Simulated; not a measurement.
## The (332) surface of bcc Nb in its 1x1 cell, outermost plane spacing 0.71 Å in the ideal cut

Calculation: PBE (plane waves to 420 eV, PAW).

Set-up: 15 atoms, 9.9 Å thick at the start (thin: gaps and levels are the slab's own); mesh 8x7x1; 0.1 eV smearing; dipole correction on; all atoms relaxed; symmetry of the start imposed; no spin, no spin-orbit, no U.

```
Item                                                         Value
-----------------------------------  -----------------------------
surface energy (mean of both faces)                      2.36 J/m²
surface energy before relaxation                         2.60 J/m²
work function of the top face                              3.85 eV
energy released by relaxation                              0.74 eV
cost                                 around 8 core-minutes (rough)
```
